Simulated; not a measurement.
A user runs the program on a (100) slab of TePb (cut from a parent of space group no. 225; 8 atoms in the cell) and asks whether the run is sound. The aim is a self-consistent single point with DFT, PBE, plane waves, PAW files.

Cell that was meant: a = 4.5739 Å, b = 6.4685 Å, c = 19.8127 Å, α = 90.00°, β = 90.00°, γ = 135.00°.

Part of the input:

Input:
```yaml
    - [-4.57393600, 4.57393600, 0.00000000]
    - [0.00000000, 0.00000000, 19.81270000]
  atoms:
    - { symbol: Pb, position: [0.00000000, 0.00000000, 4.99999200] }
    - { symbol: Pb, position: [-2.28696800, 2.28696800, 8.27089100] }
    - { symbol: Pb, position: [0.00000000, 0.00000000, 11.54180900] }
    - { symbol: Pb, position: [-2.28696800, 2.28696800, 14.81270800] }
    - { symbol: Te, position: [0.00000000, 0.00000000, 8.27089100] }
    - { symbol: Te, position: [-2.28696800, 2.28696800, 4.99999200] }
    - { symbol: Te, position: [0.00000000, 0.00000000, 14.81270800] }
    - { symbol: Te, position: [-2.28696800, 2.28696800, 11.54180900] }
basis:
  ecutwfc: 420.0 eV
kpoints:
```

Log, with long lists cut:

```
Pseudopotentials: kind: paw
Pseudopotential: Pb, paw, valence charge 14
Pseudopotential: Te, paw, valence charge 16
   [... lines left out ...]
Bands: 72, of which v1, the nominal top of the filled ones, is band 60 counted from 1 (59 counted from 0)
Symmetry: 1 space group operations
k-points: 13 of 25 (time reversal used)
Initial density: superposition of atomic densities (neutral atoms: chi_scale 0, normalization atom)
Initial wavefunctions: pseudopotential atomic-orbital guess
Eigensolver: davidson
Functional: x = pbe(κ = 0.804, μ = 0.2195149727645171), c = pbe(β = 0.06672455060314922)
SCF iter   1: F=—  HF=-75549.350855 eV  |F-HF|=—  |Δ(HF+E_count)|=         —  Δρ=1.96e-2  dr2=3.57e0  ethr=3.10e-3  p=0.014 e·Å  D=5.90e-3 V/Å  ΔV_dip=-0.12 eV  dr2_dipole=9.52e-4  V_vac-E_F(+/−)=-0.81/0.21 eV  ⟨swp⟩=12.0  Hψ=4790  notcnv=0
all-band conjugate gradients solve this SCF's bands
efield: sawtooth ramp at fractional position 0.0854 (placed from the atoms, in the widest stretch of the axis that holds none …
   [... lines left out ...]
WARN: efield: at this solve's end the planar-averaged density reaches 3.08e-1 e/Å³ inside the ramp window [0.0350, 0.2359] (bound 1e-5 e/Å³) …
SCF 1 converged in 11 iterations: F = -75548.293736 eV  dr2 = 4.44e-8
Stability not checked (fill_not_monotonic)
Free energy (F): -75548.293736 eV
Internal energy: -75548.304338 eV  (E = F + TS)
E sigma→0 (E₀):  -75548.296386 eV
Entropy (-TS):   0.010602 eV (1.325 meV/atom)
Fermi energy:    4.510135 eV
Dipole field:    D = 0.004765 V/Å  (p = 0.010915 e·Å, saw-weighted, corrected)
Work function:   Φ+ = withheld (plateau slope 1.8e1 eV/Å)   Φ− = withheld (plateau slope 1.8e1 eV/Å)
   [... lines left out ...]
Levels:          The Fermi level and band energies are counted from a zero that moves with the ramp; work functions are not
   [... lines left out ...]
  atom   3  Pb    -5.39043343    -5.57745469     0.00163093
  atom   4  Pb     5.68728559     5.72255583     0.13377424
  atom   5  Te    -5.40142080    -5.57790416    -0.01038480
  atom   6  Te     5.87074058     5.81839091     0.14175249
  atom   7  Te    -5.87108559    -5.81914778    -0.14201197
  atom   8  Te     5.40097504     5.57883536     0.00764241
```

Can these results be used? Check the input.

The run is not sound. The fault is fractional and Cartesian coordinates mixed up. Numbers meant as fractions of the cell vectors were read as lengths, or the reverse, so the atoms sit in the wrong places. To fix it, make label and numbers agree, by changing either. The run converged in 11 iterations without an error; against the sound input the free energy rises by 1.24 eV/atom and the largest force goes from 0.392 to 8.268 eV/Å.

The sound input it was made from differs as follows (other fixes are possible):
```diff
-    - { symbol: Pb, position: [0.00000000, 0.00000000, 4.99999200] }
-    - { symbol: Pb, position: [-2.28696800, 2.28696800, 8.27089100] }
-    - { symbol: Pb, position: [0.00000000, 0.00000000, 11.54180900] }
-    - { symbol: Pb, position: [-2.28696800, 2.28696800, 14.81270800] }
-    - { symbol: Te, position: [0.00000000, 0.00000000, 8.27089100] }
-    - { symbol: Te, position: [-2.28696800, 2.28696800, 4.99999200] }
-    - { symbol: Te, position: [0.00000000, 0.00000000, 14.81270800] }
-    - { symbol: Te, position: [-2.28696800, 2.28696800, 11.54180900] }
+    - { symbol: Pb, position: [0.00000000, 0.00000000, 0.25236300] }
+    - { symbol: Pb, position: [0.00000000, 0.50000000, 0.41745400] }
+    - { symbol: Pb, position: [0.00000000, 0.00000000, 0.58254600] }
+    - { symbol: Pb, position: [0.00000000, 0.50000000, 0.74763700] }
+    - { symbol: Te, position: [0.00000000, 0.00000000, 0.41745400] }
+    - { symbol: Te, position: [0.00000000, 0.50000000, 0.25236300] }
+    - { symbol: Te, position: [0.00000000, 0.00000000, 0.74763700] }
+    - { symbol: Te, position: [0.00000000, 0.50000000, 0.58254600] }
```

With that input, the run converged in 10 iterations: free energy E − TS (on the zero of these files) -75558.2098 eV; gap on the k-point mesh 1.06 eV; largest force (vector length) 0.392 eV/Å (DFT, PBE, plane waves, PAW files).

On the sound input: the starting cell comes from a database of computed structures (which also holds hypothetical and non-ambient phases and stackings), without a prior relaxation at this level. The slab is cut from that crystal, and its faces are unrelaxed. Its lattice was rescaled in the plane by a random factor within 2.5 % of one. Spin-orbit coupling is off. Spin polarisation is off, though cut faces can carry moments; a gap of a slab can lie between surface states.
